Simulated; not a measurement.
**Defect calculation: Hf vacancy + O vacancy (V_Hf+V_O) in monoclinic HfO2**

These are PBE, PAW (plane waves to 420 eV) values and carry that method's errors. A supercell of 96 sites (2×2×2 repeats of a cell of 12 atoms) was used; the energies come from a 2×2×2 shifted sampling of its zone. Sites at the start: the Hf site; O(1) 2.15 Å away. Finite-size correction: monopole term and site-potential alignment. Dielectric constants: PBE linear response of the host. Host gap at this level: 4.04 eV. A cell of this size leaves errors of a few tenths of an eV. The semilocal functional narrows the gap, so deep levels can fall outside it. Spin–orbit coupling is left out, which matters for these heavy elements. Each state is the lowest found from its start.

Formation energies E_f are given with the Fermi level at the valence-band maximum. Chemical conditions: Hf-rich (Δμ(Hf) = 0.00 eV, Δμ(O) = -5.19 eV; only phases computed here count, gases as isolated molecules at 0 K); O-rich (Δμ(Hf) = -10.38 eV, Δμ(O) = 0.00 eV; only phases computed here count, gases as isolated molecules at 0 K). Reference phases: Hf: hcp Hf, O: O2 molecule in a box.

The name describes the start.

Charges with a result: +1, 0, −1, −2. Others weren't obtained, and one of them could lie lower, also by skipping a charge.

```tsv
charge	moment (μB)	point group	largest move off a lattice site (Å)	image correction with alignment (eV)	E_f, Hf-rich (eV)	E_f, O-rich (eV)	above the lowest spin state (eV)
+1†	3.0	–	0.32	-0.56	–	–	0.00
+1†	3.0	–	0.32	-0.56	–	–	0.00
0*	2.0	C1	0.30	–	–	–	0.00
0†	not spin-polarised	–	0.29	0.00	–	–	0.17
−1†	1.0	–	0.29	0.63	–	–	0.00
−1†	1.0	–	0.29	0.63	–	–	0.00
−2	0.0	C1	0.31	1.39	10.84	5.65	0.00
−2	not spin-polarised	C1	0.31	1.39	10.84	5.65	0.00
```

* At this level the carrier isn't localised at the defect: at charge 0 holes occupy the valence band. Such a state is shallow or no state of the defect, and this cell gives it no level.

† Not settled in this cell, so no level is given: charge +1: a large or scattered potential alignment, level within 0.1 eV of a band edge or past it; charge −1: a large or scattered potential alignment; charge 0 without spin polarisation: not the lowest state, since the spin-polarised one lies 0.17 eV lower.

Point groups are those of the whole cell at tolerances of 0.03 and 0.1 Å ("near" where only the looser one holds); none is given for unsettled states.

Starting moments that weren't kept: charge +1 began with 1 μB and ended with 3.0; charge −1 began with 3 μB and ended with 1.0; charge −2 began with 2 μB and ended with 0.0.

Flagged in the runs: a host whose relaxation on this sampling wasn't shown to rest, a strain field that reaches the edge of the cell.

All states together cost roughly 26 core-hours.
